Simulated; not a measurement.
A structure of SnO2-1T on SnO2-1T off equilibrium:

```yaml
crystal:
  lattice:
    - [3.21538, 0.00000, 0.00000]
    - [-1.60769, 2.78460, 0.00000]
    - [0.00000, 0.00000, 25.95600]
  atoms:
    - { symbol: O, position: [0.66667, 0.33333, 0.34674] }
    - { symbol: Sn, position: [0.00000, 0.00000, 0.39351] }
    - { symbol: O, position: [0.33333, 0.66667, 0.44028] }
    - { symbol: O, position: [0.00000, 0.00000, 0.55971] }
    - { symbol: Sn, position: [0.33333, 0.66667, 0.60648] }
    - { symbol: O, position: [0.66667, 0.33333, 0.65324] }
```

These are PBE+D3(BJ) (plane waves to 420 eV, PAW) values and carry that method's errors. Scalar-relativistic, without spin–orbit coupling. Its k-point mesh 12×12×1, Fermi–Dirac width 0.01 eV. A dipole correction is on.

Q: What forces act on the atoms (eV/Å, in the order given)?

A: 
| atom | Fx | Fy | Fz |
|---|---|---|---|
| O1 | 0.000 | 0.000 | 2.329 |
| Sn2 | 0.000 | 0.000 | 0.062 |
| O3 | 0.000 | 0.000 | -2.310 |
| O4 | 0.000 | 0.000 | 2.310 |
| Sn5 | 0.000 | 0.000 | -0.061 |
| O6 | 0.000 | 0.000 | -2.329 |
